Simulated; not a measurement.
Starting structure for W on the (0001) surface of wurtzite GaN (2x2 Ga adatom at T4; a constructed slab, bottom: 3 H on 4 bottom sites), one in a cell of 36 Å², started at the site 'over Ga at depth 1.7 Å #2'.

Host crystal: wurtzite GaN, with a band gap (PBE, scalar-relativistic without spin-orbit coupling).

```yaml
crystal:
  lattice:
    - [6.43695, 0.00000, 0.00000]
    - [-3.21848, 5.57456, 0.00000]
    - [0.00000, 0.00000, 33.00000]
  atoms:
    - { symbol: N, position: [0.33364, 0.16636, 0.32306] }
    - { symbol: N, position: [0.83272, 0.16636, 0.32304] }
    - { symbol: N, position: [0.33364, 0.66728, 0.32304] }
    - { symbol: N, position: [0.83332, 0.66668, 0.32083] }
    - { symbol: Ga, position: [0.16664, 0.33336, 0.34201] }
    - { symbol: Ga, position: [0.67413, 0.34820, 0.34087] }
    - { symbol: Ga, position: [0.15180, 0.82587, 0.34087] }
    - { symbol: Ga, position: [0.67408, 0.82592, 0.34090] }
    - { symbol: N, position: [0.16667, 0.33333, 0.40089] }
    - { symbol: N, position: [0.66667, 0.33333, 0.40089] }
    - { symbol: N, position: [0.16667, 0.83333, 0.40089] }
    - { symbol: N, position: [0.66667, 0.83333, 0.40089] }
    - { symbol: Ga, position: [0.33333, 0.16667, 0.42048] }
    - { symbol: Ga, position: [0.83333, 0.16667, 0.42048] }
    - { symbol: Ga, position: [0.33333, 0.66667, 0.42048] }
    - { symbol: Ga, position: [0.83333, 0.66667, 0.42048] }
    - { symbol: N, position: [0.33311, 0.16689, 0.48007] }
    - { symbol: N, position: [0.83333, 0.16602, 0.48012] }
    - { symbol: N, position: [0.33398, 0.66667, 0.48012] }
    - { symbol: N, position: [0.83289, 0.66711, 0.48017] }
    - { symbol: Ga, position: [0.16644, 0.33356, 0.49994] }
    - { symbol: Ga, position: [0.66714, 0.33362, 0.49977] }
    - { symbol: Ga, position: [0.16638, 0.83286, 0.49977] }
    - { symbol: Ga, position: [0.66670, 0.83330, 0.50049] }
    - { symbol: N, position: [0.16617, 0.33383, 0.55929] }
    - { symbol: N, position: [0.66762, 0.33374, 0.55919] }
    - { symbol: N, position: [0.16626, 0.83238, 0.55919] }
    - { symbol: N, position: [0.66663, 0.83337, 0.56087] }
    - { symbol: Ga, position: [0.33339, 0.16661, 0.57916] }
    - { symbol: Ga, position: [0.83589, 0.17194, 0.57973] }
    - { symbol: Ga, position: [0.32806, 0.66411, 0.57973] }
    - { symbol: Ga, position: [0.83600, 0.66400, 0.57967] }
    - { symbol: N, position: [0.33337, 0.16663, 0.63645] }
    - { symbol: N, position: [0.83583, 0.17164, 0.64029] }
    - { symbol: N, position: [0.32836, 0.66417, 0.64029] }
    - { symbol: N, position: [0.83588, 0.66412, 0.64025] }
    - { symbol: Ga, position: [0.16931, 0.33069, 0.66341] }
    - { symbol: Ga, position: [0.66143, 0.33071, 0.66340] }
    - { symbol: Ga, position: [0.16929, 0.83857, 0.66340] }
    - { symbol: Ga, position: [0.66671, 0.83329, 0.64961] }
    - { symbol: H, position: [0.33201, 0.16799, 0.29198] }
    - { symbol: H, position: [0.83597, 0.16796, 0.29195] }
    - { symbol: H, position: [0.33204, 0.66403, 0.29195] }
    - { symbol: Ga, position: [0.33334, 0.16666, 0.71460] }
    - { symbol: W, position: [0.66143, 0.33071, 0.78369] }
```

The numbers are results of PBE (plane waves to 420 eV, PAW), not measurements.

Slab: 45 atoms, 13.9 Å thick at the start with caps and adatoms under the adsorbate (thin: gaps and levels are the slab's own); k 4x4x1, smearing 0.01 eV, dipole-corrected; 23 atoms held, the rest relaxed; no symmetry held; spin-polarised, no spin-orbit, no U, no dispersion correction. Held atoms (counted from 1): 1, 2, 3, 4, 5, 6, 7, 8, 9, 10, 11, 12, 13, 14, 15, 16, 17, 18, 19, 20, 41, 42, 43.

Q: Which atoms move most when this structure relaxes, how far, and what energy is gained?

A: the energy falls by 2.97 eV; the adsorbate broke or entered a bond of the host. The run ends with a moment of 2.0 μB a cell. At the end it is bonded to 4 Ga. In PBE it is, or lies within 0.03 eV of, the lowest of the starts that converged. Moves over a fifth of the largest (Å, atoms counted from 1):

```csv
atom,Δx,Δy,Δz
W45,2.15,1.32,-1.94
Ga44,1.28,2.78,0.28
```

Path of the relaxation:

| step | E − E_final (eV) |
|---|---|
| 1 | 2.971 |
| 6 | 1.351 |
| 12 | 0.767 |
| 17 | 0.514 |
| 22 | 0.397 |
| 27 | 0.152 |
| 33 | 0.016 |
| 38 | 0.000 |
